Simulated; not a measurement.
Structures of equal composition on the (100) surface of rock-salt TaC: Ru on all Ta sites of the second plane; Ru on all Ta sites of the top plane. The slabs share one bottom face, and each structure is named by its start. These are constructed structures in small cells; real faces may alloy, dewet or reconstruct in larger ones, and not all known structures of the face are among them. Slabs of six atomic planes, the Ru plane included, Fermi-Dirac smearing of 0.1 eV. Bottom of the slabs: a bare face, its two planes held. Relaxed from the named starts with such symmetry as they have, on meshes of like density; energies extrapolated to zero smearing; no spin-orbit coupling, no U. Spin-polarised runs, if any, are marked in brackets, and their order is one that fits the cell; the others ran without spin.

Host crystal: rock-salt TaC, a metal or without a clear band gap (PBE).

Calculation: PBE (plane waves to 420 eV, PAW).

Q: Order them by energy per 1x1 cell (lowest first) at the level PBE.

A: Ru on all Ta sites of the second plane (0.000 eV), Ru on all Ta sites of the top plane (0.841 eV)
